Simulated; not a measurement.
Substrate model: Si(100) 2x1 dimer surface, one row of 4 dimers, 5 layers, bottom layer H-capped and fixed, every top atom capped by H; cell 7.7 x 15.3 Å; two neighbouring H replaced by NH2; about 5 Å thick over the host's atoms, 24 atoms held; the lower dihydride is canted and the layers over it are shifted sideways by a few tenths of an Å, alike in all states. Computed with PBE-D3(BJ) (plane waves to 420 eV, PAW). Sampling: 2x1x1 k points. Some slab states were started with spin and the others were run without it. Results hold for this slab, coverage and mesh. No zero-point or entropy terms are included. Each state was relaxed from one prepared geometry.

End state of this step: TMA, bound to one N-H group, takes the H of a neighbouring group, which it binds too. Atoms near the product:

```
atom     x (Å)   y (Å)   z (Å)
------  ------  ------  ------
Si(1)    1.666   4.475   7.610
Si(3)   -3.600   4.464   7.604
Si(5)    1.043   6.412   6.427
H(30)    1.152   4.427   9.018
H(31)   -3.058   4.440   9.003
Si(32)   1.675   8.345   7.656
N(62)   -3.167   8.336   9.306
H(63)   -2.677   9.205   9.538
H(64)   -2.530   7.572   9.554
N(65)    1.495   8.460   9.352
H(66)   -0.095   5.471  11.130
H(67)    0.591   8.767   9.705
Al(a0)  -4.784   8.254  10.597
C(a1)   -4.659   6.454  11.403
H(a2)   -4.646   5.647  10.654
H(a3)   -3.772   6.326  12.041
H(a4)   -5.533   6.264  12.046
C(a5)   -4.525   9.855  11.728
H(a6)   -5.378  10.016  12.408
H(a7)   -3.632   9.785  12.370
H(a8)   -4.429  10.776  11.130
C(a9)   -0.865   6.126  10.709
H(a10)  -0.987   6.995  11.366
H(a11)  -1.810   5.577  10.639
H(a12)  -0.526   6.448   9.716
```

Question: What energy does it take to move CH4 into the gas, one a cell, with the surface relaxed behind it, and what are its closest contacts before it leaves?

Answer: 0.23 eV. Its closest contacts to the rest of the cell: H(a12)...H(64) 2.30 Å, H(a11)...H(31) 2.35 Å, H(a11)...H(64) 2.38 Å.

Here TMA is trimethylaluminium monomer, Al(CH3)3.
